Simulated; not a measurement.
Step 2 of the relaxation of Cd vacancy in zinc-blende CdTe, charge −2: positions (Å) and forces (eV/Å). The numbers are results of PBE, PAW (plane waves to 420 eV), not measurements. Γ-point k-points, no spin polarisation. The relaxation began from host sites, with small random moves.

```
215
Lattice="19.8600 0.0000 0.0000 0.0000 0.0000 -19.8600 0.0000 19.8600 0.0000" Properties=species:S:1:pos:R:3:forces:R:3 pbc="T T T"
Cd    -0.0863     3.2385    -3.2402    0.0027    0.0565   -0.0503
Cd     3.2327     3.2311     0.0902    0.1118    0.1057   -0.0513
Cd     3.2390    -0.0905    -3.2397    0.0421   -0.0112   -0.0426
Te     1.6622     4.9535    -1.6542   -0.0491   -0.0833    0.0108
Te     1.6646     1.6662    -4.9576   -0.0536   -0.0682    0.1026
Te     4.9536     1.6588    -1.6570   -0.0938   -0.0296    0.0169
Te     4.9655     4.9665    -4.9654   -0.0360   -0.0206    0.0091
Cd     0.0011     6.5893     0.0017   -0.0063    0.0130    0.0018
Cd    -0.0010     9.9286    -3.3063   -0.0100   -0.0079   -0.0121
Cd     3.3071     9.9313    -0.0043    0.0154   -0.0035    0.0020
Cd     3.2924     6.6057    -3.2895    0.0272    0.0253   -0.0296
Te     1.6530    11.5855    -1.6585    0.0124    0.0232    0.0024
Te     1.6561     8.2787    -4.9743   -0.0105   -0.0363    0.0415
Te     4.9793     8.2818    -1.6609   -0.0540   -0.0404    0.0337
Te     4.9731    11.5823    -4.9664   -0.0514    0.0208   -0.0011
Cd     0.0072    13.2725    -0.0014   -0.0066    0.0131    0.0125
Cd     0.0890    16.6268    -3.2341   -0.0294   -0.0849   -0.0909
Cd     3.2392    16.6322    -0.0919    0.1088   -0.1114    0.0427
Cd     3.3098    13.2596    -3.3102    0.0098   -0.0235   -0.0120
Te     1.5595    18.2868    -1.5523   -0.0911    0.2289    0.0325
Te     1.6502    14.8869    -4.9833    0.0066    0.0812    0.1285
Te     4.9798    14.8794    -1.6423   -0.1104    0.1099   -0.0372
Te     4.9897    18.2095    -4.9852   -0.1391    0.0001    0.1360
Cd     0.0017    -0.0001    -6.5889   -0.0009    0.0099    0.0012
Cd     0.0003     3.3068    -9.9351   -0.0028   -0.0120    0.0125
Cd     3.2892     3.2956    -6.6097    0.0445    0.0384   -0.0235
Cd     3.3098    -0.0002    -9.9323   -0.0051    0.0059    0.0089
Te     1.6573     4.9768    -8.2844   -0.0173   -0.0496    0.0307
Te     1.6534     1.6485   -11.5929    0.0045    0.0261    0.0003
Te     4.9712     1.6538    -8.2756   -0.0106    0.0160    0.0055
Te     4.9749     4.9655   -11.5810   -0.0502   -0.0063   -0.0224
Cd    -0.0137     6.6137    -6.6185    0.0659    0.0635   -0.0492
Cd     0.0009     9.9282    -9.9287   -0.0079    0.0263   -0.0108
Cd     3.3021     9.9359    -6.6161    0.0336   -0.0023   -0.0083
Cd     3.3090     6.6184    -9.9368    0.0379   -0.0044    0.0144
Te     1.6526    11.5818    -8.2817    0.0209    0.0170   -0.0015
Te     1.6559     8.2787   -11.5727    0.0019    0.0082   -0.0525
Te     4.9606     8.2759    -8.2756   -0.0025    0.0111    0.0013
Te     4.9676    11.5811   -11.5924   -0.0312    0.0249    0.0323
Cd     0.0157    13.2463    -6.6166   -0.0681   -0.0407   -0.0244
Cd     0.0018    16.5527    -9.9312   -0.0126    0.0071    0.0164
Cd     3.3109    16.5548    -6.5980    0.0020    0.0024   -0.0393
Cd     3.3060    13.2442    -9.9343    0.0321   -0.0100    0.0066
Te     1.6585    18.2065    -8.2732   -0.0128   -0.0004    0.0142
Te     1.6571    14.8948   -11.5848   -0.0206   -0.0083   -0.0201
Te     4.9631    14.8986    -8.2733    0.0059   -0.0270   -0.0174
Te     4.9686    18.2011   -11.5798   -0.0029    0.0132   -0.0453
Cd    -0.0014     0.0011   -13.2803   -0.0133   -0.0039   -0.0069
Cd     0.0961     3.2370   -16.6281   -0.0358    0.0678    0.0852
Cd     3.3074     3.3105   -13.2574    0.0055    0.0179    0.0313
Cd     3.2294     0.1016   -16.6290    0.0715   -0.0324    0.0707
Te     1.6462     4.9857   -14.8822    0.0274   -0.1255   -0.0878
Te     1.5553     1.5664   -18.3174   -0.1411   -0.1746   -0.0446
Te     4.9811     1.6484   -14.8765   -0.1345    0.0200   -0.1233
Te     4.9764     4.9725   -18.2149   -0.0927   -0.0838    0.0245
Cd     0.0135     6.6194   -13.2407   -0.0728    0.0371    0.0365
Cd    -0.0037     9.9287   -16.5555    0.0001    0.0096   -0.0008
Cd     3.3063     9.9241   -13.2432   -0.0085    0.0178   -0.0061
Cd     3.3130     6.6006   -16.5518    0.0175    0.0355    0.0099
Te     1.6563    11.5840   -14.8957   -0.0248    0.0055    0.0231
Te     1.6606     8.2750   -18.2018   -0.0175   -0.0210   -0.0200
Te     4.9706     8.2805   -14.8912   -0.0361   -0.0392   -0.0174
Te     4.9654    11.5876   -18.2024    0.0008   -0.0035   -0.0037
Cd    -0.0154    13.2439   -13.2415    0.0462   -0.0457    0.0287
Cd    -0.0959    16.6319   -16.6267    0.0448   -0.1124    0.0988
Cd     3.2882    16.5708   -13.2551    0.0478   -0.0285    0.0111
Cd     3.2868    13.2583   -16.5667    0.0060    0.0182   -0.0113
Te     1.6598    18.1982   -14.9079   -0.0419    0.0679   -0.1131
Te     1.6570    14.9232   -18.2075   -0.0093    0.0242    0.0100
Te     4.9608    14.8917   -14.8921    0.0039    0.0318   -0.0165
Te     4.9506    18.2053   -18.2008   -0.0664    0.0338   -0.0196
Cd     6.5896     0.0044     0.0004    0.0078   -0.0231    0.0005
Cd     6.6007     3.2942    -3.2919    0.0253    0.0093   -0.0325
Cd     9.9265     3.3104    -0.0036    0.0017    0.0118    0.0074
Cd     9.9367    -0.0002    -3.3065    0.0054    0.0002   -0.0090
Te     8.2770     4.9742    -1.6656   -0.0357   -0.0300    0.0522
Te     8.2834     1.6577    -4.9656   -0.0595   -0.0179    0.0001
Te    11.5884     1.6619    -1.6565    0.0144   -0.0281    0.0176
Te    11.5779     4.9660    -4.9721    0.0414    0.0095    0.0396
Cd     6.6144     6.6138     0.0158    0.0592    0.0502   -0.0548
Cd     6.6194     9.9356    -3.3089    0.0250   -0.0222   -0.0298
Cd     9.9284     9.9277    -0.0028   -0.0117    0.0200    0.0095
Cd     9.9320     6.6188    -3.3060   -0.0045    0.0092   -0.0477
Te     8.2797    11.5806    -1.6621    0.0043    0.0102    0.0294
Te     8.2711     8.2713    -4.9682    0.0137    0.0179    0.0028
Te    11.5753     8.2827    -1.6577    0.0275   -0.0059   -0.0081
Te    11.5836    11.5853    -4.9722    0.0010    0.0083    0.0345
Cd     6.6156    13.2415    -0.0131    0.0463   -0.0455    0.0585
Cd     6.5990    16.5514    -3.3051    0.0293   -0.0178   -0.0007
Cd     9.9291    16.5526     0.0003   -0.0087    0.0154   -0.0036
Cd     9.9309    13.2462    -3.3054    0.0125   -0.0109   -0.0265
Te     8.2747    18.2062    -1.6612   -0.0168    0.0074    0.0407
Te     8.2757    14.8965    -4.9608   -0.0058   -0.0026   -0.0177
Te    11.5815    14.8910    -1.6505    0.0409    0.0167   -0.0180
Te    11.5797    18.2014    -4.9786    0.0344    0.0008    0.0532
Cd     6.6198    -0.0154    -6.6191    0.0688    0.0786   -0.0330
Cd     6.6217     3.3068    -9.9336    0.0078    0.0196    0.0513
Cd     9.9303     3.3088    -6.6162   -0.0189    0.0084   -0.0064
Cd     9.9256     0.0017    -9.9352    0.0072    0.0196    0.0317
Te     8.2769     4.9722    -8.2689   -0.0126   -0.0341   -0.0370
Te     8.2797     1.6595   -11.5808   -0.0086   -0.0132   -0.0276
Te    11.5756     1.6588    -8.2768    0.0115   -0.0089   -0.0272
Te    11.5884     4.9682   -11.5891   -0.0231   -0.0140    0.0246
Cd     6.6082     6.6139    -6.6180    0.0080    0.0163    0.0065
Cd     6.6114     9.9317    -9.9318    0.0238   -0.0069    0.0163
Cd     9.9320     9.9291    -6.6192   -0.0182   -0.0180    0.0141
Cd     9.9355     6.6177    -9.9273   -0.0089    0.0009   -0.0075
Te     8.2795    11.5796    -8.2750   -0.0291    0.0386   -0.0125
Te     8.2770     8.2764   -11.5795   -0.0091   -0.0139   -0.0078
Te    11.5844     8.2754    -8.2733    0.0248   -0.0030   -0.0043
Te    11.5779    11.5823   -11.5837    0.0315    0.0109   -0.0124
Cd     6.6172    13.2437    -6.6165    0.0262   -0.0017   -0.0192
Cd     6.6178    16.5508    -9.9292    0.0071   -0.0286   -0.0094
Cd     9.9224    16.5525    -6.6222    0.0146   -0.0323    0.0064
Cd     9.9320    13.2443    -9.9326   -0.0032   -0.0019    0.0283
Te     8.2825    18.2006    -8.2856   -0.0250    0.0201    0.0109
Te     8.2847    14.8987   -11.5890   -0.0482   -0.0120    0.0118
Te    11.5895    14.9010    -8.2781   -0.0328   -0.0228    0.0034
Te    11.5734    18.2056   -11.5746    0.0355    0.0084   -0.0579
Cd     6.6140     0.0134   -13.2450    0.0473   -0.0760    0.0567
Cd     6.5982     3.3073   -16.5485    0.0467    0.0177    0.0057
Cd     9.9282     3.3096   -13.2429    0.0071    0.0205   -0.0109
Cd     9.9310    -0.0001   -16.5506    0.0031    0.0030    0.0077
Te     8.2735     4.9734   -14.8918   -0.0038   -0.0402   -0.0133
Te     8.2738     1.6563   -18.2031   -0.0103    0.0049   -0.0024
Te    11.5880     1.6625   -14.8914   -0.0022   -0.0393    0.0004
Te    11.5847     4.9743   -18.2057    0.0131   -0.0238   -0.0157
Cd     6.6155     6.6203   -13.2407    0.0243    0.0170    0.0165
Cd     6.6159     9.9281   -16.5496    0.0120    0.0176   -0.0197
Cd     9.9289     9.9273   -13.2416    0.0081   -0.0195    0.0036
Cd     9.9311     6.6157   -16.5498    0.0172   -0.0028    0.0166
Te     8.2716    11.5775   -14.8859    0.0086    0.0360   -0.0364
Te     8.2883     8.2778   -18.1974   -0.0600    0.0014   -0.0241
Te    11.5876     8.2757   -14.8972   -0.0085   -0.0050    0.0215
Te    11.5776    11.5794   -18.2027    0.0079    0.0012   -0.0153
Cd     6.6150    13.2456   -13.2421    0.0146    0.0154   -0.0038
Cd     6.6050    16.5644   -16.5691   -0.0106   -0.0348    0.0058
Cd     9.9342    16.5557   -13.2462    0.0023   -0.0148   -0.0122
Cd     9.9310    13.2371   -16.5492   -0.0366   -0.0172    0.0072
Te     8.2712    18.1992   -14.8928    0.0037    0.0314   -0.0047
Te     8.2801    14.8870   -18.2069   -0.0332    0.0137    0.0179
Te    11.5802    14.8844   -14.8958    0.0207    0.0489    0.0139
Te    11.5883    18.2014   -18.2014    0.0038    0.0153   -0.0060
Cd    13.2683     0.0013     0.0051    0.0090   -0.0007   -0.0209
Cd    13.2592     3.3126    -3.3078   -0.0359    0.0102   -0.0336
Cd    16.6221     3.2401    -0.0926   -0.0441    0.0434   -0.0111
Cd    16.6205     0.0893    -3.2368   -0.1254   -0.0334   -0.1291
Te    14.8694     4.9910    -1.6467    0.1569   -0.1575   -0.0309
Te    14.8773     1.6512    -4.9828    0.1138    0.0206    0.1068
Te    18.2920     1.5461    -1.5770    0.1499    0.0185    0.1946
Te    18.2123     4.9891    -4.9796   -0.0141   -0.1389    0.1108
Cd    13.2445     6.6233    -0.0186   -0.0612    0.0644    0.1029
Cd    13.2407     9.9287    -3.3084   -0.0003    0.0210   -0.0167
Cd    16.5559     9.9315    -0.0004   -0.0169    0.0074    0.0166
Cd    16.5487     6.5978    -3.3064   -0.0225    0.0556   -0.0181
Te    14.8939    11.5839    -1.6590   -0.0120    0.0229    0.0256
Te    14.8925     8.2795    -4.9680    0.0138   -0.0269    0.0084
Te    18.1980     8.2732    -1.6559    0.0410   -0.0283    0.0098
Te    18.2035    11.5832    -4.9690    0.0177    0.0210    0.0019
Cd    13.2431    13.2451     0.0170   -0.0184   -0.0441   -0.0580
Cd    13.2564    16.5659    -3.2939   -0.0176   -0.0278   -0.0371
Cd    16.6238    16.6310     0.0909   -0.1113   -0.1100   -0.0409
Cd    16.5726    13.2560    -3.2905   -0.0077    0.0156   -0.0075
Te    14.9081    18.2035    -1.6635    0.0551    0.0279    0.0577
Te    14.8915    14.8834    -4.9714    0.0324    0.0575    0.0523
Te    18.2063    14.9166    -1.6498   -0.0025    0.0364   -0.0161
Te    18.1996    18.2082    -4.9498    0.0351   -0.0050    0.0615
Cd    13.2402     0.0138    -6.6165   -0.0328   -0.0512   -0.0396
Cd    13.2407     3.3094    -9.9281   -0.0130    0.0038   -0.0012
Cd    16.5555     3.3151    -6.6014   -0.0146   -0.0149   -0.0200
Cd    16.5477    -0.0022    -9.9295   -0.0110   -0.0139    0.0051
Te    14.8937     4.9643    -8.2763    0.0198    0.0070   -0.0049
Te    14.8888     1.6600   -11.5831    0.0203   -0.0194   -0.0051
Te    18.2005     1.6529    -8.2741    0.0266    0.0140    0.0137
Te    18.1994     4.9726   -11.5797    0.0280   -0.0249   -0.0442
Cd    13.2458     6.6135    -6.6195   -0.0157    0.0169    0.0071
Cd    13.2392     9.9315    -9.9310    0.0080    0.0050    0.0120
Cd    16.5540     9.9263    -6.6211   -0.0271    0.0304    0.0058
Cd    16.5567     6.6189    -9.9256   -0.0456    0.0185   -0.0063
Te    14.8972    11.5910    -8.2784   -0.0084   -0.0305    0.0019
Te    14.8919     8.2773   -11.5856    0.0195   -0.0107    0.0083
Te    18.2064     8.2859    -8.2826   -0.0075   -0.0410    0.0238
Te    18.1947    11.5772   -11.5763    0.0501    0.0192   -0.0267
Cd    13.2420    13.2448    -6.6200   -0.0062   -0.0120   -0.0147
Cd    13.2394    16.5590    -9.9352    0.0064   -0.0229    0.0129
Cd    16.5678    16.5657    -6.6026   -0.0249   -0.0128    0.0126
Cd    16.5561    13.2476    -9.9322   -0.0217   -0.0008    0.0201
Te    14.8843    18.1966    -8.2717    0.0395    0.0434    0.0025
Te    14.8944    14.8971   -11.5766   -0.0036    0.0036   -0.0513
Te    18.2019    14.8923    -8.2720    0.0303    0.0182   -0.0043
Te    18.2067    18.2070   -11.5891    0.0006    0.0059   -0.0005
Cd    13.2474    -0.0133   -13.2399   -0.0596    0.0600    0.0339
Cd    13.2548     3.2928   -16.5720   -0.0266    0.0555    0.0385
Cd    16.5700     3.2900   -13.2547   -0.0354    0.0402    0.0223
Cd    16.6207    -0.0952   -16.6296   -0.0470    0.0157    0.0412
Te    14.8911     4.9613   -14.8889    0.0308   -0.0037   -0.0381
Te    14.9012     1.6683   -18.2002    0.1294   -0.0815   -0.0552
Te    18.1931     1.6625   -14.9100    0.0748   -0.0543   -0.1124
Te    18.2023     4.9521   -18.1986    0.0237   -0.0816   -0.0488
Cd    13.2451     6.6140   -13.2442    0.0055    0.0235   -0.0085
Cd    13.2405     9.9302   -16.5558   -0.0048   -0.0052    0.0088
Cd    16.5539     9.9317   -13.2457   -0.0417   -0.0056    0.0055
Cd    16.5697     6.6022   -16.5618   -0.0492   -0.0020    0.0141
Te    14.8891    11.5787   -14.8979    0.0199    0.0375    0.0157
Te    14.8918     8.2779   -18.1990    0.0232   -0.0293   -0.0287
Te    18.1991     8.2769   -14.8914    0.0403   -0.0212   -0.0025
Te    18.2047    11.5932   -18.2048    0.0069    0.0057   -0.0044
Cd    13.2412    13.2425   -13.2403    0.0123   -0.0160    0.0161
Cd    13.2566    16.5534   -16.5427   -0.0213   -0.0241    0.0015
Cd    16.5557    16.5519   -13.2572   -0.0149   -0.0177    0.0420
Cd    16.5480    13.2626   -16.5492   -0.0114   -0.0428    0.0059
Te    14.8835    18.2107   -14.8757    0.0911   -0.0067   -0.1131
Te    14.8811    14.8853   -18.2076    0.0880    0.1046   -0.0023
Te    18.2087    14.8838   -14.8832    0.0121    0.0885   -0.0855
Te    18.3063    18.2897   -18.3114    0.0745    0.2336   -0.0659
```

The cell's energy here lies 0.11 eV above the relaxed end, reached after 4 steps.
